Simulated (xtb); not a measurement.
xtb 6.7.1, GFN1-xTB: Zr(OMe)(NH2)3 (C[O][Zr]([NH2])([NH2])[NH2]), 15 atoms. The geometry is a generated start, not checked to be a minimum at this level.

| Property | Result |
|---|---|
| method | GFN1-xTB |
| --acc | 1 (default) |
| --etemp (K) | 300 (default) |
| detailed input (--input) | none: ANC optimiser, Lindh (1995) Hessian, microcycle=20, maxdispl=1.0, hlow=0.01 (default) |
| basis functions | 48 |
| valence electrons | 38 |

```xyz
15

Zr    -0.5453     0.1627    -0.1650
O      0.1659    -1.3063    -1.1589
C      1.5227    -1.5796    -0.9796
H      1.6729    -2.2764    -0.1318
H      1.9308    -2.0600    -1.8846
H      2.1049    -0.6464    -0.7962
N     -0.3146    -0.3112     1.8101
H     -0.5002     0.4113     2.5164
H      0.5980    -0.7173     2.0539
N     -2.5319     0.5308    -0.4713
H     -2.9425     1.3708    -0.0462
H     -3.1886    -0.2381    -0.2825
N      0.5255     1.8944    -0.3587
H      1.4500     1.9729     0.0877
H      0.0524     2.7925    -0.1932
```

Charge 0 and multiplicity 1 are set for this test and not shown to be the ground state.

The structure is relaxed from this start with --opt LEVEL for the levels crude, sloppy, loose, lax, normal, tight, vtight, extreme, once each. Up to the end of the extreme run atoms move by at most 0.98 Å along an axis.

**Question.** What is the loosest level that ends within 5 meV of the extreme run, and how many cycles does it take?

**Answer.** vtight: 117 cycles against 122, ending 0.0042 meV above.

```json
[
 {"level": "crude", "cycles": "18", "energy above the extreme run (meV)": "80", "gradient norm (eV/Å)": "0.29"},
 {"level": "sloppy", "cycles": "30", "energy above the extreme run (meV)": "17", "gradient norm (eV/Å)": "0.30"},
 {"level": "loose", "cycles": "35", "energy above the extreme run (meV)": "8.6", "gradient norm (eV/Å)": "0.16"},
 {"level": "lax", "cycles": "38", "energy above the extreme run (meV)": "7.6", "gradient norm (eV/Å)": "0.094"},
 {"level": "normal", "cycles": "43", "energy above the extreme run (meV)": "6.9", "gradient norm (eV/Å)": "0.033"},
 {"level": "tight", "cycles": "47", "energy above the extreme run (meV)": "6.8", "gradient norm (eV/Å)": "0.0063"},
 {"level": "vtight", "cycles": "117", "energy above the extreme run (meV)": "under 0.01", "gradient norm (eV/Å)": "0.0065"},
 {"level": "extreme", "cycles": "122", "energy above the extreme run (meV)": "—", "gradient norm (eV/Å)": "0.0011"}
]
```
